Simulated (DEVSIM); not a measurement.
System: TiN/HfO2/p-Si capacitor, at 300 K.

```tsv
layer (left to right)	material	thickness (nm)	Na (cm⁻³)
1	HfO2	15.0	-
2	Si	4300	3.6e16
```

Metal gate on the left, work function 4.7 eV. Fixed charge at the semiconductor interface 0 cm⁻² (in units of +e); no interface traps.

Constants are typed, rounded textbook-type inputs, not results; the design itself was drawn at random and stands for no fabricated device. Values at 300 K.

| parameter | HfO2 | Si |
|---|---|---|
| gap (eV) | 5.7 | 1.124 |
| affinity (eV) | 2.5 | 4.05 |
| permittivity | 22 | 11.7 |
| Nc (cm⁻³) | - | 2.86e19 |
| Nv (cm⁻³) | - | 3.1e19 |

Simulated with DEVSIM: 1D Poisson equation in equilibrium, Boltzmann statistics, complete ionisation; no quantum confinement or tunnelling. Metal contacts follow the ideal Schottky-Mott rule: no Fermi-level pinning, no interface dipoles.

Task: Tabulate band edges, carrier densities and field at 0.2 V on the gate.

Result: Energies count from the Fermi level of the right contact; mesh points crowd at the junctions.

| x (μm) | Ec (eV) | Ev (eV) | n (cm⁻³) | p (cm⁻³) | field (V/cm) |
|---|---|---|---|---|---|
| 0.000 | 2.000 | -3.700 | < 1e2 | < 1e2 | 36000 |
| 0.001439 | 2.005 | -3.695 | < 1e2 | < 1e2 | 36000 |
| 0.004376 | 2.016 | -3.684 | < 1e2 | < 1e2 | 36000 |
| 0.009513 | 2.035 | -3.665 | < 1e2 | < 1e2 | 36000 |
| 0.01378 | 2.050 | -3.650 | < 1e2 | < 1e2 | 36000 |
| 0.01508 | 0.505 | -0.619 | 9.4e10 | 1.2e9 | 68000 |
| 0.01674 | 0.516 | -0.608 | 6.1e10 | 1.9e9 | 67000 |
| 0.02301 | 0.557 | -0.567 | 1.2e10 | 9.4e9 | 64000 |
| 0.03523 | 0.631 | -0.493 | 7.1e8 | 1.6e11 | 57000 |
| 0.06374 | 0.771 | -0.353 | 3200000 | 3.7e13 | 41000 |
| 0.1302 | 0.928 | -0.196 | 7300 | 1.6e16 | 8600 |
| 0.3822 | 0.949 | -0.175 | 3200 | 3.6e16 | ≈ 0 |
| 0.8732 | 0.949 | -0.175 | 3200 | 3.6e16 | ≈ 0 |
| 2.018 | 0.949 | -0.175 | 3200 | 3.6e16 | ≈ 0 |
| 3.538 | 0.949 | -0.175 | 3200 | 3.6e16 | ≈ 0 |
| 3.982 | 0.949 | -0.175 | 3200 | 3.6e16 | ≈ 0 |
| 4.178 | 0.949 | -0.175 | 3200 | 3.6e16 | ≈ 0 |
| 4.257 | 0.949 | -0.175 | 3200 | 3.6e16 | ≈ 0 |
| 4.297 | 0.949 | -0.175 | 3200 | 3.6e16 | ≈ 0 |
| 4.308 | 0.949 | -0.175 | 3200 | 3.6e16 | ≈ 0 |
| 4.313 | 0.949 | -0.175 | 3200 | 3.6e16 | ≈ 0 |
| 4.315 | 0.949 | -0.175 | 3200 | 3.6e16 | ≈ 0 |
